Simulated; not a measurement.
The reference is BaO in the rock salt structure (space group Fm-3m, No. 225; a = 5.5734 Å). Axes: x, y, z lie along the cube axes.

Level of theory: PBE (PAW, no SOC).

A first run, uniaxial strain ε_yy = −0.58 %, gives secant values C11 ≈ 120 GPa and C12 ≈ 47 GPa from its stress. A second run applies isotropic strain −2.60 %.

What does linear elasticity predict for the bulk modulus −ΔP/(ΔV/V₀) in the second run, and what does the run give?

Linear elasticity: (C11 + 2 C12)/3 = 71 GPa. The run gives 86 GPa; any difference comes from nonlinear terms at these strains and numerical noise.

No phonon test of stability was made.
